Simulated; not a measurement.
Consider a (0001) superlattice of 6 layers of MgO and 6 of ZnO (both in the wurtzite type), in-plane lattice that of GaN; the cell holds Mg6O12Zn6 (MgO held in this type, which need not be the stable form). Offsets are the edge of ZnO less that of MgO. Slopes are taken along [0001], which points from metal to O along the bonds parallel to the axis.

Methods: PBE (plane waves to 420 eV, PAW); HSE06 (plane waves to 420 eV, PAW); HSE06 with spin-orbit coupling (plane waves to 420 eV, PAW). Geometries and values that name no level are of the first. Values not marked SOC have no spin–orbit coupling; PBE gaps are too small against experiment. Its k-point mesh 9×9×1, Fermi–Dirac width 0.01 eV. HSE06 ran on meshes of its own (6×6×1, 9×9×4); its edges and gaps are taken over the mesh and over extra points off it, mostly where PBE has its edges.

Problem. Predict its period, gap and band alignment.

Solution. 
- period = 31.99 Å
- in-plane lattice vector = 3.218 Å
- strain of bulk ZnO held on this lattice, in plane and along the normal = -1.87 %, then +1.69 %
- PBE gap of the superlattice over the mesh and listed points off it = 1.03 eV
- slope of the mean potential energy in MgO = +2.6 MV/cm × e
- slope of the mean potential energy in ZnO = -2.3 MV/cm × e
- HSE06 gap of the superlattice over the mesh and listed points off it = 2.64 eV
- HSE06+SOC gap of the superlattice over the mesh and listed points off it = 2.63 eV
- valence offset, ZnO less MgO (PBE) = +1.29 eV
- valence offset, ZnO less MgO (HSE06 edges on the PBE line-up) = +1.26 eV
- conduction offset, ZnO less MgO (HSE06 edges on the PBE line-up) = -1.70 eV
- alignment (HSE06 edges on the PBE line-up) = type I (straddling)
